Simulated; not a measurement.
Base system: NaI in the rock salt structure (space group Fm-3m, No. 225; a = 6.5281 Å). Axes: x, y, z lie along the cube axes.

Method: PBE, without spin-orbit coupling.

One thing is altered: the cell is stretched by 1.50 % along z with no lateral relaxation, atoms relaxed at fixed cell.

Question: Predict the stress tensor and what it implies for the stiffness.

Answer: Stress of the strained cell less that of the base (GPa, compression positive):
```
  -0.11    0.00    0.00
   0.00   -0.11    0.00
   0.00    0.00   -0.40
```

Then −Δσ_ii/ε with ε = 0.0150 gives secant stiffness values (nonlinear terms included at this strain): C33 ≈ 27 GPa.

No phonon test of stability was made.
